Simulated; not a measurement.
Surface energy of the (221) surface of alpha gallium in its 1x1 cell, outermost plane spacing 0.23 Å in the ideal cut (one of several cuts of this face), worked from total energies, which count from the potentials' own zero.

These are PBE (plane waves to 420 eV, PAW) values and carry that method's errors.

Model: 24-atom slab, 10.5 Å thick at the start (thin: gaps and levels are the slab's own), 9x4x1 mesh, Fermi-Dirac 0.1 eV, dipole correction, all atoms relaxed, which rebuilt the surface strongly (atoms moved by up to 1.8 Å from the ideal cut); symmetry of the start imposed; no spin, no spin-orbit, no U.

| quantity | value |
|---|---|
| slab, Ga24 | -90789.3188 eV |
| bulk cell, Ga4, on the slab's in-plane mesh | -15132.0766 eV |
| area of one face | 44.871 Å² |

Question: What surface energy follows, as the mean over the slab's two faces?

Answer: the slab holds N = 6 bulk cells, so E(slab) − N·E(bulk) = 3.141 eV. Divided by 2A = 89.74 Å² this is 35.0 meV/Å², and with 1 eV/Å² = 16.02 J/m², γ = 0.56 J/m².
